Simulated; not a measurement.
**C2/m SiAs: pressure 7.5 GPa**

The parent structure is SiAs (space group C2/m, No. 12; a = 15.9731 Å, b = 3.6693 Å, c = 9.5113 Å, α = γ = 90.00°, β = 106.07°; the known layered phase, cell relaxed).

It is then changed as follows: a hydrostatic pressure of 7.5 GPa.

All numbers come from PBEsol, no SOC. k-mesh 8×8×3 (Γ-centred); smearing 0.05 eV (Fermi–Dirac).

The volume per atom drops by 3.46 Å³ (22.32 Å³ → 18.86 Å³) and the density increases by 0.70 g/cm³, from 3.83 g/cm³ to 4.53 g/cm³. The shortest interatomic distance shrinks by 0.092 bohr, from 4.406 bohr to 4.314 bohr and the enthalpy H = E + PV relative to the base's energy comes out as +0.94 eV/atom. The band gap decreases by 0.715 eV (0.82 eV → 0.11 eV).

Load acts through the strain it causes; cell and atoms are relaxed under it. No phonon test of stability was made. No other phases were tried under pressure. No dispersion term is included in the PBEsol runs. The zero or small gap of SiAs under pressure 7.5 GPa can change with the level of theory.
